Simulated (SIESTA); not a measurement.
# Several settings converged on Al2Cu (I4mm, 3 atoms in the cell)

```xyz
3
Lattice="-2.0202 2.0202 2.8368 2.0202 -2.0202 2.8368 2.0202 2.0202 -2.8368" Properties=species:S:1:pos:R:3 pbc="T T T"
Al     0.0000     2.0202     1.4184
Al     2.0202     0.0000     1.4184
Cu     0.0000     0.0000     2.8868
```

Base method: LDA PW92, numerical atomic orbitals DZP, PseudoDojo LDA standard norm-conserving potentials (rewritten from UPF to PSML) run with SIESTA.

Base settings: XC.functional = LDA; XC.authors = PW92; potentials = PseudoDojo LDA standard; PAO.BasisSize = DZP; PAO.EnergyShift = 0.01 Ry; MeshCutoff = 300 Ry; kgrid.MonkhorstPack = 4 4 4; OccupationFunction = MP; OccupationMPOrder = 0; ElectronicTemperature = 0.1 eV.

Core times come from one kind of shared machine, to one figure; runs under 30 s give none. The machine's load blurs them so much that a finer grid can seem cheaper than a coarser one, so they don't show what a step in cutoff costs.

**The cutoff of the real-space grid**

The k-point mesh stays at the base's, so the ladder's end is converged at best in this setting alone.

Only quantities that move along the ladder and can be compared are tabulated.

```tsv
MeshCutoff	largest difference of a force vector from the last step's (eV/Å)	core time / last (rough)
165 Ry (181 Ry used)	0.023	–
210 Ry (230 Ry used)	0.011	–
300 Ry (322 Ry used)	0.003	0.4
450 Ry (480 Ry used)	0.003	0.2
720 Ry (749 Ry used)	0.000	1
```

Coarsest MeshCutoff that holds the forces within 0.01 eV/Å of the last step, with all finer ones: 300 Ry (322 Ry used); the step before is off by 0.011 eV/Å.

**The setting basis size**

Level: DFT, LDA PW92, numerical atomic orbitals of the size given in each row, PseudoDojo LDA standard norm-conserving potentials (rewritten from UPF to PSML).

Moved along: PAO.BasisSize.

The second cell is the first with its lattice scaled by 0.98.

The mesh stays at the base's, so the ladder's end is converged at best in this setting alone.

The sets are ordered by size and need not be nested.

Only quantities that move along the ladder and can be compared are tabulated.

```tsv
basis (functions)	energy of the compressed cell less the first (meV/atom)	pressure (GPa)	largest difference of a force vector from the last step's (eV/Å)
SZ (18)	76.51	9.14	0.002
SZP (31)	38.62	3.73	0.013
DZ (32)	20.91	0.11	0.018
DZP (45)	10.11	-1.28	0.015
TZP (59)	7.77	-1.38	0.000
```

Coarsest basis (functions) that holds the energy of the compressed cell less the first within 2 meV/atom: not settled: the last two steps still differ by 2.3 meV/atom, over half the tolerance, so the ladder does not show it.

Coarsest basis (functions) that holds the forces within 0.01 eV/Å: not settled: the last two steps still differ by 0.015 eV/Å, over half the tolerance, so the ladder does not show it.

Coarsest basis (functions) that holds the pressure within 1 GPa of the last step, with all finer ones: DZP (45); the step before is off by 1.5 GPa.

**The relaxed cell against the cutoff**

On Al2Cu (I4/mmm, 3 atoms in the cell): atoms on their sites.

In this ladder: MD.TypeOfRun = FIRE; MD.Steps = 40; MD.MaxForceTol = 0.02 eV/Ang; MD.VariableCell = true; MD.MaxStressTol = 0.05 GPa.

The k-point mesh stays at the base's, so the ladder's end is converged at best in this setting alone.

Only quantities that move along the ladder and can be compared are tabulated.

| MeshCutoff | relaxed volume (Å³/atom) | relaxation steps | core time / last (rough) |
|---|---|---|---|
| 210 Ry (232 Ry used) | 15.196 | 26 | 0.2 |
| 300 Ry (326 Ry used) | 15.220 | 33 | 0.4 |
| 360 Ry (364 Ry used) | 15.218 | 34 | 1 |
| 600 Ry (611 Ry used) | 15.219 | 33 | 1 |

Coarsest MeshCutoff that holds the relaxed volume within 0.015 Å³/atom of the last step, with all finer ones: 300 Ry (326 Ry used); the step before is off by 0.023 Å³/atom.

On the base run: the starting cell comes from a database of computed structures (which also holds hypothetical and non-ambient phases and stackings), without a prior relaxation at this level. It is not the stable θ phase of Al2Cu (I4/mcm) but has the distorted fluorite structure of θ′, the metastable precipitate in Al–Cu alloys, so its volume is not that of θ. Its lattice was rescaled by up to half a per cent. One atom was moved a little off its site on purpose. Spin polarisation is off. Values carry the incompleteness of an atom-centred basis. Without a gap this mesh is coarse (it stands for a supercell whose shortest vector is 16 Å).

Left out of this page: 4 runs of the series failed or unconverged; 1 run of the series unsound by tests on forces, stress, charge or solver warnings; 4 runs of the series outside the window shown, repeating another row's setting, or not comparable.
